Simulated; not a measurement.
Stackings of WTe2 on PtS2

Shifts are of the upper layer in fractions of its own cell; each row is held in its registry by symmetry or ends near it. The vacuum step is the top level less the bottom one. Sheets (PtS2 octahedral (1T); WTe2 trigonal-prismatic (1H), a metastable form; layers strained to one cell).

The numbers are results of PBE+D3(BJ) (plane waves to 420 eV, PAW), not measurements. No spin–orbit coupling; with elements this heavy it can move edges by tenths of an eV. A dipole correction is on.

```tsv
registry and contact	space group	spacing (Å)	energy over the lowest (meV/Å²)	vacuum step (eV)	PBE gap (eV)
antiparallel, no shift; facing Te atop S	P3m1	3.69	15.0	-0.20	0.34
antiparallel, shifted by (1/3,2/3); facing atoms over hollows or bridges	P3m1	2.87	3.0	-0.51	0.69
antiparallel, shifted by (2/3,1/3); facing atoms over hollows or bridges	P3m1	3.00	2.7	-0.41	0.58
parallel, no shift; facing atoms over hollows or bridges	P3m1	2.85	0.0	-0.58	0.80
parallel, shifted by (1/3,2/3); facing atoms over hollows or bridges	P3m1	2.99	(withheld)	-0.33	0.47
parallel, shifted by (2/3,1/3); facing Te atop S	P3m1	3.72	15.4	-0.21	0.35
```

Q: Some entries are withheld; supply them.

A: 
- parallel, shifted by (1/3,2/3); facing atoms over hollows or bridges, energy over the lowest (meV/Å²): 3.4
